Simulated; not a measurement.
Take AlN in the zinc blende structure (space group F-43m, No. 216; a = 4.4032 Å) as the base.

The other end (x = 1) is GaN in the zinc blende structure (space group F-43m, No. 216): 11.76 Å³/atom, gap 1.54 eV; this end may not be an ambient phase.

Method: PBE, without spin-orbit coupling.

Ga replaces a fraction x of Al; each row is one arrangement (x, atoms in the cell, starting space group or random), fully relaxed.

One change was made to it. Results:

```json
[
 {"quantity": "gap character (in this cell's own zone, which can be folded)", "base": "–", "after": "direct at Γ"},
 {"quantity": "deviation of the volume from the linear (Vegard-type) interpolation", "base": "–", "after": "-0.1 %"},
 {"quantity": "valence-band top at Γ (three highest levels, from the VBM)", "base": "0.00, 0.00, 0.00 eV", "after": "0.00, 0.00, -0.13 eV"},
 {"quantity": "mean first-shell distances", "base": "–", "after": "Al–N 1.923 Å (end compound 1.907 Å), Ga–N 1.962 Å (end compound 1.970 Å)"},
 {"quantity": "band gap", "base": "3.31 eV", "after": "2.14 eV"}
]
```

Q: Which change produced these results?
A. x(Ga) = 0.667, 6 atoms, I-4m2
B. x(Ga) = 0.667, 6 atoms, P3m1
C. x(Ga) = 0.75, 8 atoms, Cm
D. x(Ga) = 0.333, 6 atoms, Imm2
E. x(Ga) = 0.75, 8 atoms, R3m

A: B, x(Ga) = 0.667, 6 atoms, P3m1. For comparison, the valence-band top at Γ in the other runs: x(Ga) = 0.75, 8 atoms, R3m gives 0.00, 0.00, -0.11 eV; x(Ga) = 0.75, 8 atoms, Cm gives 0.00, -0.02, -0.07 eV; x(Ga) = 0.667, 6 atoms, I-4m2 gives 0.00, 0.00, -0.12 eV; x(Ga) = 0.333, 6 atoms, Imm2 gives 0.00, -0.04, -0.08 eV.

Each cell is one ordered arrangement of few atoms, which overstates ordering effects compared with a random alloy. Stability against distortions was not tested. This is not the structure that AlN has at room temperature and ambient pressure. This is not the structure that GaN has at room temperature and ambient pressure. k-point labels follow each cell's own Brillouin zone.
